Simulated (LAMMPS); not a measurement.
Simulation of a melt made from Al (fcc) with 10 % of Al sites Cu, 4000 atoms, at 1370 K and 0 GPa, brought to that temperature within a few picoseconds.

Level of theory: classical MD, pair style eam/alloy, file AlCu.eam.alloy (LAMMPS).

### Question
Estimate the mean frequency of the vibrational density of states (the spectrum of the atoms' velocities, diffusive motion included) and the volume per atom for this model.

### Answer
The melt stays liquid; mean frequency of the vibrational density of states: 4.3 THz; volume per atom: 19.874 ± 0.004 Å³/atom.

Caution: a run this short can hold a crystal over, or a liquid under, the potential's own melting point, which these runs don't give.
